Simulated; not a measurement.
```xyz
8
Lattice="3.2447 0.0000 0.0000 -1.6224 2.8100 0.0000 0.0000 0.0000 11.4283" Properties=species:S:1:pos:R:3 pbc="T T T"
Sc     0.0000     0.0000     0.0000
Sc     0.0000     0.0000     5.7141
Cu     1.6224     0.9367     8.5712
Cu     0.0000     1.8734     2.8571
O      0.0000     1.8734     4.6963
O      1.6224     0.9367     6.7319
O      1.6224     0.9367    10.4105
O      0.0000     1.8734     1.0178
```

The numbers are results of PBE, rigid bands (plane waves, PAW, scalar-relativistic), not measurements. Condition of this run: functional PBE, cell relaxed with it. How the cell was made: cell and atoms relaxed with PBE.

Problem. What conductivity effective mass do dilute electrons have at 300 K?

Solution. 1.37 (x), 1.37 (y), 1.09 (z) mₑ.

Problem. And the band gap?

Solution. 2.36 eV at this level; semilocal functionals usually fall short of the measured gap.

Rigid bands, one relaxation time for all states, no polarons. Spin-orbit coupling is left out; where it splits the top of the valence band it changes the hole mass and lowers the gap.

Formula and space group known from diffraction (Crystallography Open Database), not checked to be the room-temperature form: ScCuO2 (P6_3/mmc).
